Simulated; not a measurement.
Step by step: energy of one form of Rb3N over another

This concerns the energy of one form of Rb3N over another. The value is E(A) − E(B), in meV per atom.

A: Rb3N (P6₃/mcm), 8 atoms in the cell; this is a structure built by hand that this text hasn't matched to a measured one.
```
Rb3N
1.0
    0.00000     0.00000     7.49468
    7.75281     0.00000     0.00000
   -3.87640     6.71413     0.00000
N Rb
2 6
Direct
  0.00000   0.00000   0.00000
  0.50000   0.00000   0.00000
  0.25000   0.27574   0.00000
  0.75000   0.27574   0.27574
  0.25000   0.00000   0.27574
  0.75000   0.72426   0.00000
  0.25000   0.72426   0.72426
  0.75000   0.00000   0.72426
```

B: Rb3N (P6₃/mmc), 8 atoms in the cell; this is a structure built by hand that this text hasn't matched to a measured one.
```xyz
8
Lattice="5.6198 0.0000 0.0000 -2.8099 4.8669 0.0000 0.0000 0.0000 9.2634" Properties=species:S:1:pos:R:3 pbc="T T T"
Rb     0.0000     0.0000     2.3159
Rb     0.0000     0.0000     6.9476
Rb     0.0000     3.2446     8.6828
Rb     2.8099     1.6223     4.0511
Rb     2.8099     1.6223     0.5806
Rb     0.0000     3.2446     5.2123
N      0.0000     3.2446     2.3159
N      2.8099     1.6223     6.9476
```

The program with PAW potentials; structures come from PBE+D3(BJ) relaxations, nuclei static, no net charge. The program runs with its default PAW set. Other levels take these structures. The lattices are those relaxed with PBE+D3(BJ), so at other levels the solids can be strained, which adds to the spread. Both cells were run without spin polarisation and come out metallic; magnetic states, which could lie lower, weren't tried. No phonons were computed, so either form may be unstable once its symmetry is let go.

Total energies of the cells in eV, at zero smearing width. They compare only within one column; the weights balance every element.

```json
[
 {"cell": "A: Rb3N (P6₃/mcm)", "atoms": "8", "weight": "+1", "PBE+D3(BJ)": "-20368.88356", "RPBE": "-20411.23790"},
 {"cell": "B: Rb3N (P6₃/mmc)", "atoms": "8", "weight": "−1", "PBE+D3(BJ)": "-20367.91492", "RPBE": "-20409.29930"}
]
```

PBE+D3(BJ): (-20368.88356) − (-20367.91492) = -0.969 eV; dividing by 8 atoms gives -121 meV/atom.

RPBE: (-20411.23790) − (-20409.29930) = -1.939 eV; dividing by 8 atoms gives -242 meV/atom.

What follows from the PBE+D3(BJ) value: Against the thermal energy at 300 K, k_BT = 25.9 meV, the difference of 121.1 meV per atom is 4.7 k_BT. To turn the order at 1000 K, where k_BT = 86.2 meV, the higher one would need 1.4 k_B per atom more entropy.
